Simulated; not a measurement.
# What pressure 7.5 GPa does to hypothetical CdI2 type ReTe2

Take ReTe2 in the CdI2 type structure (space group P-3m1, No. 164; a = 3.6785 Å, c = 5.8632 Å; a hypothetical phase, not in the database extracts checked; layered, stacked along the Cartesian z axis) as the base.

Perturbation: cell and atoms relaxed at a pressure of 7.5 GPa.

Computed with an electronic-structure code, PBEsol-D3(BJ), PAW, cutoff 420 eV, no spin-orbit coupling. Settings: 15×15×8 k-points, 0.05 eV Fermi–Dirac smearing.

The volume per atom decreases by 2.636 Å³ to 20.27 Å³ and the lattice parameter a drops by 0.933 bohr, from 6.951 bohr to 6.018 bohr. The c/a ratio grows by 0.580 (1.594 → 2.174) and the shortest interatomic distance increases by 0.032 bohr, from 5.031 bohr to 5.063 bohr. The band gap remains zero.

At 7.5 GPa the c/a ratio lies over 15 % from the base's, so the cell there is far from its starting form. Load acts through the strain it causes; cell and atoms are relaxed under it. Whether these cells are dynamically stable was not tested. No other phases were tried under pressure. All final runs are without spin polarisation. An odd electron count without spin: ReTe2. Along this pressure series the structure jumps between pressure 1.5 GPa and pressure 3 GPa; cells beyond that are another form of it. Even with its compression, the cell at 7.5 GPa has a lower energy than the unloaded base, so the base is only a local minimum at this level, and the jump shows where the relaxation leaves it, not an equilibrium transition pressure. The changes above are mostly those between the two forms, not elastic compression. ReTe2 has a high density of states at the Fermi level and may be magnetic at this level. The program warned that a D3 coordination switch lies within reach, so dispersion energies are less smooth here.
